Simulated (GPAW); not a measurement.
# σxx against uniaxial strain in fluorite-structure HfO2 (space group 225): C11 (GPAW, PBE)

```
HfO2
1.0
    0.00000     2.54827     2.54827
    2.51005     0.00000     2.54827
    2.51005     2.54827     0.00000
Hf O
1 2
Direct
  0.00000   0.00000   0.00000
  0.25000   0.25000   0.25000
  0.75000   0.75000   0.75000
```

Computed with PBE, GPAW PAW datasets PBE (gpaw-data 1.0.1) (plane waves; GPAW 25.7.0). Settings: mode = pw; ecut = 1040 eV; xc = PBE; kpts = 12 12 12; mesh shift (steps) = 0 0 0; occupations.name = fermi-dirac; occupations.width = 0.01 eV; nbands = -4; convergence.density = 1e-06 e/electron; convergence.energy = 1e-06 eV/electron; convergence.bands = -2; symmetry.symmorphic = false; symmetry.tolerance = 0.0005; maxiter = 120. The cell above is the first row's. The rows stretch one cube axis (x) by the strain ε and hold the other two. Stress is positive in tension. In all rows fractional positions and the k mesh are held.

```
ε (%)  σxx (GPa)
-----  ---------
-1.5       -8.58
-1.0       -5.65
-0.5       -2.79
0.0         0.02
0.5         2.76
1.0         5.44
1.5         8.06
2.0            ?
```

Task: Using a parabola, estimate the missing σxx at ε = 2.0 from the other rows, showing the fit.

Result: Least squares gives σxx = 0.018 + 5.5464·ε - 0.1233·ε². Residuals (row less fit): -0.001, 0.002, -0.004, 0.002, 0.000, -0.001, 0.000; standard error 0.003 (degrees of freedom: 4). The slope at ε = 0, 5.5464 GPa per cent, gives C11 ≈ 100 × 5.5464 = 555 GPa, for the static lattice. At the withheld row, σxx = 0.018 + 5.5464 × 2.0 - 0.1233 × 2.0² = 10.618 GPa. The calculation gives 10.64 GPa, 0.022 GPa above the prediction (0.1 % of the range of σxx in the table). The row lies outside the fitted rows, so this is an extrapolation.

Carrying the step between the two nearest rows on in a straight line would have given 10.68, off by 0.04; series whose last step already gives the withheld value aren't shown. The reference cell has the volume at which an earlier scan in this program and functional put its minimum by a fit. This is a high-temperature phase, held here by symmetry. The runs keep the symmetry of the cell, so they don't test it for distortions. The unstrained cell stands at a pressure of -0.02 GPa, and the constants belong to that pressure. By symmetry this strain leaves no force on the atoms; the largest in the rows is 0.000 eV/Å. Spin-orbit coupling is off. Cutoffs and mesh are single choices, not tested for convergence of this quantity. Series with a scatter that would blur these digits, or in which a gap closes, are not shown. Strain series were run only where this level's volume lies within 10 % of a first guess from the measured size.
